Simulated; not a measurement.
# Short convergence ladders for a (111) slab of CaF2 (cut from a parent of space group no. 225; 9 atoms in the cell)

```yaml
crystal:
  lattice:
    - [3.88011, 0.00000, 0.00000]
    - [1.94005, 3.36027, 0.00000]
    - [0.00000, 0.00000, 21.92019]
  atoms:
    - { symbol: Ca, position: [0.00000, 0.00000, 0.35547] }
    - { symbol: Ca, position: [0.33333, 0.33333, 0.50000] }
    - { symbol: Ca, position: [0.66667, 0.66667, 0.64453] }
    - { symbol: F, position: [0.66667, 0.66667, 0.31934] }
    - { symbol: F, position: [0.33333, 0.33333, 0.39160] }
    - { symbol: F, position: [0.00000, 0.00000, 0.46387] }
    - { symbol: F, position: [0.66667, 0.66667, 0.53613] }
    - { symbol: F, position: [0.33333, 0.33333, 0.60839] }
    - { symbol: F, position: [0.00000, 0.00000, 0.68066] }
```

Base method: PBE (plane waves, PAW).

Base settings: basis.ecutwfc = 420 eV; kpoints.mp_grid.grid = 7 7 1; hamiltonian.xc = pbe; hamiltonian.pseudopotentials = {kind: paw} (the program's default PAW files); scf.occupations.method = fermi_dirac; scf.occupations.width = 0.02 eV.

The count of work is k-points × plane waves × bands × iterations; it is no time. 

**The vacuum**

The mesh stays at the base's, so the ladder's end is converged at best in this setting alone.

Only quantities that move along the ladder and can be compared are tabulated.

| vacuum between outermost atoms (Å) | free energy less the last step's (meV/atom) | largest difference of a force vector from the last step's (eV/Å) | gap on the mesh (eV) | count of work / last |
|---|---|---|---|---|
| 3.0 | -10.13 | 0.092 | 6.462 | 0.29 |
| 4.0 | -1.85 | 0.016 | 6.250 | 0.31 |
| 5.0 | -0.34 | 0.003 | 6.235 | 0.34 |
| 6.0 | 0.02 | 0.001 | 6.317 | 0.37 |
| 7.0 | -0.01 | 0.000 | 6.415 | 0.39 |
| 8.0 | 0.01 | 0.000 | 6.491 | 0.42 |
| 10.0 | 0.02 | 0.000 | 6.571 | 0.47 |
| 12.0 | -0.01 | 0.000 | 6.598 | 0.53 |
| 14.0 | -0.02 | 0.000 | 6.607 | 0.58 |
| 17.0 | 0.01 | 0.000 | 6.610 | 0.66 |
| 20.0 | 0.01 | 0.000 | 6.611 | 0.74 |
| 25.0 | 0.01 | 0.000 | 6.611 | 0.87 |
| 30.0 | 0.00 | 0.000 | 6.611 | 1.0 |

Smallest vacuum between outermost atoms (Å) that holds the gap on the mesh within 0.05 eV of the last step, with all finer ones: 10.0; the step before is off by 0.12 eV.

Smallest vacuum between outermost atoms (Å) that holds the forces within 0.005 eV/Å of the last step, with all finer ones: 5.0, at 0.34 of the last step's count of work; the step before is off by 0.016 eV/Å.

Smallest vacuum between outermost atoms (Å) that holds the free energy within 5 meV/atom of the last step, with all finer ones: 4.0, at 0.31 of the last step's count of work; the step before is off by 10 meV/atom.

**The plane-wave cutoff**

The mesh stays at the base's, so the ladder's end is converged at best in this setting alone.

Only quantities that move along the ladder and can be compared are tabulated.

```tsv
basis.ecutwfc	free energy less the last step's (meV/atom)	largest difference of a force vector from the last step's (eV/Å)	gap on the mesh (eV)	count of work / last
210 eV	5919.12	0.201	6.505	0.16
250 eV	1984.73	0.072	6.696	0.18
295 eV	518.92	0.053	6.597	0.24
355 eV	65.45	0.003	6.607	0.27
420 eV	4.07	0.001	6.607	0.36
505 eV	1.19	0.001	6.607	0.47
630 eV	0.51	0.000	6.607	0.65
840 eV	0.00	0.000	6.607	1.0
```

Coarsest basis.ecutwfc that holds the gap on the mesh within 0.05 eV of the last step, with all finer ones: 295 eV, at 0.24 of the last step's count of work; the step before is off by 0.089 eV.

Coarsest basis.ecutwfc that holds the forces within 0.01 eV/Å of the last step, with all finer ones: 355 eV, at 0.27 of the last step's count of work; the step before is off by 0.053 eV/Å.

Coarsest basis.ecutwfc that holds the free energy within 5 meV/atom of the last step, with all finer ones: 420 eV, at 0.36 of the last step's count of work; the step before is off by 65 meV/atom.

**The depth of the relaxed slab**

On a (111) slab of CaF2 (cut from a parent of space group no. 225; 3 atoms in the cell), and deeper slabs.

In this ladder: relax = atoms; relax.f_tol = 0.02 eV/Å.

Surface energy = (E_slab − N e_bulk)/2A, with e_bulk from the bulk crystal on its finest mesh (256 k-points); errors per atom of slab and bulk, whose meshes differ, grow with N.

The mesh stays at the base's, so the ladder's end is converged at best in this setting alone.

Only quantities that move along the ladder and can be compared are tabulated.

```tsv
atoms	surface energy (J/m²)	gap on the mesh (eV)	relaxation steps
3	0.379	6.231	3
6	0.357	6.564	3
12	0.357	6.699	3
15	0.356	6.723	3
```

Smallest size that holds the surface energy within 0.01 J/m² of the last step, with all finer ones: 6; the step before is off by 0.023 J/m².

Smallest size that holds the gap on the mesh within 0.1 eV of the last step, with all finer ones: 12; the step before is off by 0.16 eV.

On the base run: the starting cell has typed, rounded lattice constants, without a prior relaxation at this level. The slab is cut from that crystal, and its faces are unrelaxed. Its lattice was rescaled by up to half a per cent. Spin polarisation is off, though cut faces can carry moments; a gap of a slab can lie between surface states.

Keys are those of the program.
